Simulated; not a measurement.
Consider LiH in the rock salt structure (space group Fm-3m, No. 225).

```yaml
crystal:
  lattice:
    - [0.00000, 2.00271, 2.00271]
    - [2.00271, 0.00000, 2.00271]
    - [2.00271, 2.00271, 0.00000]
  atoms:
    - { symbol: H, position: [0.00000, 0.00000, 0.00000] }
    - { symbol: Li, position: [0.50000, 0.50000, 0.50000] }
```

Cartesian axes are those of the cell as printed.

Level of theory: plane-wave PAW DFT at the r2SCAN level (unnamed code 500 eV), no spin-orbit coupling.

It is then changed as follows: the cell is compressed by 2.18 % along y with no lateral relaxation, atoms relaxed at fixed cell.

**Question.** Predict the stress tensor and what it implies for the stiffness.

**Answer.** Stress of the strained cell less that of the base (GPa, compression positive):
```
   0.28    0.00    0.00
   0.00    2.01    0.00
   0.00    0.00    0.28
```

Then −Δσ_ii/ε with ε = -0.0218 gives secant stiffness values (nonlinear terms included at this strain): C22 ≈ 92 GPa, C12 ≈ 13 GPa and C23 ≈ 13 GPa.

Whether these cells are dynamically stable was not tested.
